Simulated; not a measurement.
## SiS₂ (Ibam, No. 72)

The numbers are results of PBEsol (plane waves, PAW), not measurements.

Numerical settings: plane-wave cutoff 520 eV, 8×8×8 k mesh, Fermi–Dirac smearing 0.01 eV, scalar-relativistic PAW data made under PBE.

Cell (measured lattice):

```cif
data_S8Si4
_chemical_formula_sum 'S8 Si4'
_space_group_name_H-M_alt 'Ibam'
_space_group_IT_number 72
_space_group_name_Hall '-I 2 2c'
_cell_length_a 5.56400
_cell_length_b 9.54500
_cell_length_c 5.55200
_cell_angle_alpha 90.000
_cell_angle_beta 90.000
_cell_angle_gamma 90.000
loop_
_space_group_symop_operation_xyz
  'x, y, z'
  '-x, -y, -z'
  '-x, -y, z'
  'x, y, -z'
  'x, -y, -z+1/2'
  '-x, y, z+1/2'
  '-x, y, -z+1/2'
  'x, -y, z+1/2'
  'x+1/2, y+1/2, z+1/2'
  '-x+1/2, -y+1/2, -z+1/2'
  '-x+1/2, -y+1/2, z+1/2'
  'x+1/2, y+1/2, -z+1/2'
  'x+1/2, -y+1/2, -z'
  '-x+1/2, y+1/2, z'
  '-x+1/2, y+1/2, -z'
  'x+1/2, -y+1/2, z'
loop_
_atom_site_label
_atom_site_type_symbol
_atom_site_symmetry_multiplicity
_atom_site_Wyckoff_symbol
_atom_site_fract_x
_atom_site_fract_y
_atom_site_fract_z
_atom_site_occupancy
S1 S 8 j 0.20880 0.11820 0.00000 1
Si1 Si 4 a 0.00000 0.00000 0.25000 1
```
(The calculation used a cell of 6 atoms; values per cell refer to that cell.)

| Quantity | Value |
|---|---|
| band gap | 2.69 eV (indirect) |
| smallest direct gap on the k points sampled | 3.01 eV |
| direct gap at Γ | 3.97 eV |

Note: cell and atoms aren't relaxed at this level (largest force component 0.13 eV/Å, pressure 0.7 GPa).
